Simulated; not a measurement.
**Step by step: energy change from cell B to cell A (2 La taken out, in a slab cell with four La sites in each La plane)**

We look at the energy change from cell B to cell A (2 La taken out, in a slab cell with four La sites in each La plane). Reaction: cell B → cell A + 2 La (P6₃/mmc). The sign is products less reactants.

A: a slab of LaB6 (Pm-3m) cut along (100), 114 atoms, square cell of 8.31 Å (69.0 Å²), symmetry Pmm2 within 0.02 Å, 16.0 Å thick under 17 Å of vacuum, in-plane vectors held at the crystal's; planes from bottom to top: La4B4 | B16 | B4 | La4 | B4 | B16 | B4 | La4 | B4 | B16 | B4 | La4 | B4 | B16 | B4 | La2, its two faces unlike (dipole correction applied); 2 La missing from the crystal's sites; spin state with PBE: run without spin.

B: a slab of LaB6 (Pm-3m) cut along (100), 116 atoms, square cell of 8.31 Å (69.0 Å²), symmetry P4/mmm within 0.02 Å, 16.0 Å thick under 17 Å of vacuum, in-plane vectors held at the crystal's; planes from bottom to top: La4B4 | B16 | B4 | La4 | B4 | B16 | B4 | La4 | B4 | B16 | B4 | La4 | B4 | B16 | La4B4; all atoms within 0.5 Å of the crystal's sites, so no reconstruction; spin state with PBE: run without spin.

The program with PAW potentials; structures come from PBE relaxations, nuclei static, no net charge. The program runs with its default PAW set. Other levels take these structures. The lattices are those relaxed with PBE, so at other levels the solids can be strained, which adds to the spread. Larger cells are relaxed from a start prepared with the learned potential CHGNet, on a coarser mesh till forces fall under 0.03 eV/Å, which some starts already meet. A dispersion term (D3(BJ), or D4 for r2SCAN) was computed beside these levels and is taken off wherever the name lacks it. The PAW files were made for PBE and serve at the other functionals too. Space groups of crystals are read within 0.01 Å. Spin-orbit coupling is left out. Cell A has symmetry Pmm2 within 0.02 Å and got no random move, so less symmetric positions, which may lie lower, weren't tried.

Total energies of the cells in eV, at zero smearing width. They compare only within one column; the weights balance every element.

```json
[
 {"cell": "A: LaB6(100) slab with 2 La sites empty", "atoms": "114", "weight": "+1", "r2SCAN": "-127849.42205", "PBEsol": "-125607.06695"},
 {"cell": "B: LaB6(100) slab", "atoms": "116", "weight": "−1", "r2SCAN": "-140386.00350", "PBEsol": "-137937.17801"},
 {"cell": "La (P6₃/mmc)", "atoms": "4", "weight": "+1/2", "r2SCAN": "-25058.70874", "PBEsol": "-24645.00903"}
]
```

r2SCAN: (-127849.42205) − (-140386.00350) + 1/2 × (-25058.70874) = 7.227 eV.

PBEsol: (-125607.06695) − (-137937.17801) + 1/2 × (-24645.00903) = 7.607 eV.

What follows from the r2SCAN value: Per mole of the reaction as written, 7.227 eV × 96.485 = 697.3 kJ.
